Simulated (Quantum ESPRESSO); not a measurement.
**Equation of state of zinc-blende BN (space group 216): energy against volume (Quantum ESPRESSO, PBEsol)**

```
CELL_PARAMETERS angstrom
      0.00000     1.75502     1.75502
      1.75502     0.00000     1.75502
      1.75502     1.75502     0.00000
ATOMIC_POSITIONS crystal
  B  0.00000 0.00000 0.00000
  N  0.75000 0.75000 0.75000
```

Level of theory: PBEsol, GBRV 1.5 ultrasoft (PBESOL) pseudopotentials (plane waves; Quantum ESPRESSO 7.5). Settings: ecutwfc = 52 Ry; ecutrho = 260 Ry; occupations = smearing; smearing = fd; degauss = 0.000734986 Ry; potentials = {B: b_pbesol_v1.4.uspp.F.UPF, N: n_pbesol_v1.2.uspp.F.UPF}; K_POINTS = automatic 16 16 16 0 0 0; conv_thr = 1e-10 Ry. The cell above is the first row's. The rows scale it uniformly. In all rows fractional positions and the k mesh are held. E is the free energy at the stated smearing, counted from the lowest row.

```csv
V (Å^3/atom),E (meV/atom)
5.406,?
5.523,26.96
5.641,11.38
5.758,2.61
5.876,0.00
5.993,3.03
6.111,11.18
6.228,24.01
6.346,41.10
```

Fit E of the 8 rows that show it with the third-order Birch-Murnaghan form, a cubic in V^(-2/3). With u = V^(-2/3) - 0.305, the rows have u = 0.015049, 0.010570, 0.006281, 0.002099, -0.001911, -0.005825, -0.009584, -0.013257. Least squares gives E = 0.912 - 782.47·u + 168485·u² - 94696·u³. Residuals (row less fit): -0.011, 0.027, -0.011, -0.011, 0.007, -0.025, 0.040, -0.017; standard error 0.030 (degrees of freedom: 4). Its minimum lies at u = 0.002327, so V0 = (0.307327)^(-3/2) = 5.869. There d²E/du² = 335600 and d³E/du³ = -568200, so B0 = (4/9) × 5.869^(-7/3) × 335600 × 0.160218 = 385 GPa (the last factor turns the table's units into GPa), and B0' = 4 + (2/3) × 0.307327 × (-568200)/335600 = 3.7. The program's pressures in the fitted runs (not shown) pass through zero at V = 5.86, 0.09 % from this V0.

### Question
Estimate the missing E (V = 5.406); what did the run itself give?

### Answer
u = 0.019650, so E = 0.912 - 782.47 × 0.019650 + 168485 × 0.019650² - 94696 × 0.019650³ = 49.874 meV/atom. The calculation gives 49.99 meV/atom, 0.116 meV/atom above the prediction (0.2 % of the range of E in the table). The row lies outside the fitted rows, so this is an extrapolation. From the scatter of the fitted rows alone, a prediction at this place has a standard error of 0.088 meV/atom, so the miss is 1.3 times that.

Carrying the step between the two nearest rows on in a straight line would have given 42.41, off by 7.58; series whose last step already gives the withheld value aren't shown. The scan was laid around a cell of about the measured size, scaled by a guess for this functional. The runs keep the symmetry of the cell, so they don't test it for distortions. Cutoffs and mesh are single choices, not tested for convergence of this quantity. Series with a scatter that would blur these digits, or in which a gap closes, are not shown. Nor are scans whose minimum lies at an end fitted in this form.
